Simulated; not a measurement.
# O on the 1x1 (100) surface of rock-salt MgO (cut with top plane Mg + O), one in a 2x2 cell, started at the site 'top O'

Level of theory: r2SCAN, at the PBE geometry and the start's symmetry (plane waves to 500 eV, PAW).

Slab: 33 atoms, 6.4 Å thick at the start under the adsorbate (thin: gaps and levels are the slab's own); k 3x3x1, smearing 0.01 eV, dipole-corrected; single point; on the structure that PBE left under its start's symmetry; spin-polarised, no spin-orbit, no U, no dispersion correction. The starting moment vanished. The program's check for a lower electronic state was not made.

```json
{
 "energy of the end state, in which the adsorbate paired with a surface O atom, against ½ O2(g) at the same level": "1.08 eV",
 "change_of_the_step_from_the_bottom_to_the_top_vacuum_level_against_the_clean_slab": "1.08 eV",
 "height of the binding atom over the mean of the host atoms within 0.3 Å of the top one": "1.315 Å",
 "magnetic_moment_of_the_cell": "0.00 μB"
}
```

A negative adsorption energy means that the adsorbate is more stable on the surface than in its reference.
